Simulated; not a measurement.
A computed series for CdSiP2: pressure series

Take CdSiP$_{2}$ in the chalcopyrite structure (space group I-42d, No. 122; a = 5.644 Å, c = 10.500 Å) as the base.

Cell and atoms are relaxed at each pressure.

Levels (PAW): PBEsol (420 eV, scalar-relativistic without spin-orbit coupling); r2SCAN (500 eV, no spin-orbit coupling); HSE06 (420 eV, no spin-orbit coupling).

Band gaps by level, all at the geometries relaxed with PBEsol:

| case | PBEsol | r2SCAN | HSE06 |
|---|---|---|---|
| base | 1.24 eV | 1.59 eV | 2.00 eV |
| pressure 0.9 GPa | 1.21 eV | 1.57 eV | 1.97 eV |
| pressure 2.1 GPa | 1.18 eV | 1.53 eV | 1.93 eV |

Single points use the geometry relaxed with PBEsol. Load acts through the strain it causes; cell and atoms are relaxed under it. Whether these cells are dynamically stable was not tested.
